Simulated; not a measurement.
A structure of (Li,Mg)(Nb,Ti)O3 alloy cell LiMgNbTiO6 (LiNbO3 type start) off equilibrium:

```
CELL_PARAMETERS angstrom
      2.59478    -4.49429     0.00000
      2.59478     1.49810     4.65559
     -5.18956    -2.99619     4.65559
ATOMIC_POSITIONS crystal
  Mg 0.00000 0.42644 0.71322
  Mg 0.50000 0.92644 0.21322
  Li 0.00000 0.43506 0.21753
  Li 0.50000 0.93506 0.71753
  Nb 0.00000 0.00366 0.00183
  Nb 0.50000 0.50366 0.50183
  Ti 0.00000 0.99699 0.49849
  Ti 0.50000 0.49699 0.99849
  O  0.70352 0.23177 0.58808
  O  0.20352 0.73177 0.08808
  O  0.17604 0.35221 0.46765
  O  0.67604 0.85221 0.96765
  O  0.12043 0.05573 0.76412
  O  0.62043 0.55573 0.26412
  O  0.81319 0.72527 0.58960
  O  0.31319 0.22527 0.08960
  O  0.32037 0.85883 0.45604
  O  0.82037 0.35883 0.95604
  O  0.86644 0.04564 0.26923
  O  0.36644 0.54564 0.76923
```

Calculation: PBE (plane waves to 420 eV, PAW). Scalar-relativistic, without spin–orbit coupling; the runs are not spin-polarised. Its k-point mesh 4×4×3, Fermi–Dirac width 0.01 eV.

### Question
What forces act on the atoms (eV/Å, in the order given), and what is the pressure?

### Answer
| atom | Fx | Fy | Fz |
|---|---|---|---|
| Mg1 | 0.000 | 0.000 | 0.163 |
| Mg2 | 0.000 | 0.000 | 0.163 |
| Li3 | 0.000 | 0.000 | 0.019 |
| Li4 | 0.000 | 0.000 | 0.019 |
| Nb5 | 0.000 | 0.000 | -0.315 |
| Nb6 | 0.000 | 0.000 | -0.315 |
| Ti7 | 0.000 | 0.000 | -0.178 |
| Ti8 | 0.000 | 0.000 | -0.178 |
| O9 | 0.162 | 0.525 | 0.164 |
| O10 | 0.162 | 0.525 | 0.164 |
| O11 | 0.373 | -0.403 | 0.164 |
| O12 | 0.373 | -0.403 | 0.164 |
| O13 | -0.536 | -0.122 | 0.164 |
| O14 | -0.536 | -0.122 | 0.164 |
| O15 | 0.070 | 0.141 | -0.060 |
| O16 | 0.070 | 0.141 | -0.060 |
| O17 | -0.157 | -0.010 | -0.060 |
| O18 | -0.157 | -0.010 | -0.060 |
| O19 | 0.087 | -0.131 | -0.060 |
| O20 | 0.087 | -0.131 | -0.060 |

Pressure: -3.12 GPa.
